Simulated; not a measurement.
Band offsets of Ge less Si at a (111) junction, both in the diamond structure, with Si strained in the plane to PBE's lattice of Ge, plain interfaces, from a (Si)4/(Ge)5 superlattice relaxed at PBE. Every level ran on that geometry; hybrids on coarser meshes. PBE makes the lattice of Ge too long, which lowers its conduction edge at Γ, so the small conduction offset, and type I with it, may not hold at the measured lattice.

Levels used, each named beside its values: PBE (plane waves to 420 eV, PAW); HSE06 (plane waves to 420 eV, PAW); HSE06 with spin-orbit coupling (plane waves to 420 eV, PAW). Geometries and values that name no level are of the first. Values not marked SOC have no spin–orbit coupling; PBE gaps are too small against experiment. Its k-point mesh 9×9×1, Fermi–Dirac width 0.01 eV. HSE06 ran on meshes of its own (6×6×2, 6×6×1); its edges and gaps are taken over the mesh and over extra points off it, mostly where PBE has its edges.

| level | valence offset (eV) | conduction offset (eV) | alignment |
|---|---|---|---|
| HSE06 | +0.42 | -0.10 | type I |
| HSE06+SOC | +0.52 | -0.10 | type I |

Question: Why is there no PBE row?

Answer: PBE closes the gap, or all but closes it, in a layer or in the superlattice, so band counts don't tell its edges and its line-up can't be trusted.
